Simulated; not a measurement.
S on the O site (rock-salt CaO host)

All values below come from PBE, PAW (plane waves to 420 eV). Cell: 64 sites, 2×2×2; final energies on a 2×2×2 shifted mesh. Site at the start: the O site. Energies of charged states are corrected for periodic images (point charge plus alignment at distant sites). Dielectric constants: PBE linear response of the host. Host gap at this level: 3.66 eV. A cell of this size leaves errors of a few tenths of an eV. PBE underestimates the host's gap, which shifts levels and can delocalise carriers. Spin–orbit coupling is left out. Each state is the lowest found from its start.

Formation energies E_f are given with the Fermi level at the valence-band maximum. Chemical conditions: Ca-rich (Δμ(O) = -5.89 eV, Δμ(S) = -4.35 eV, bounded by CaS (Fm-3m); only phases computed here count, gases as isolated molecules at 0 K). Reference phases: O: O2 molecule in a box, S: S8 molecule in a box.

```tsv
charge	moment (μB)	point group	largest move off a lattice site (Å)	image correction with alignment (eV)	E_f, Ca-rich (eV)
+1*	1.0	–	0.17	–	–
0	not spin-polarised	Oh	0.16	0.00	1.69
−1*	1.0	–	0.16	–	–
```

* At this level the carrier isn't localised at the defect: at charge +1 holes occupy the valence band; at charge −1 electrons occupy the conduction band. Such a state is shallow or no state of the defect, and this cell gives it no level.

Point groups are those of the whole cell at tolerances of 0.03 and 0.1 Å ("near" where only the looser one holds); none is given for unsettled states.

Flagged in the runs: a doubtful potential alignment.

All states together cost roughly 40 core-minutes.
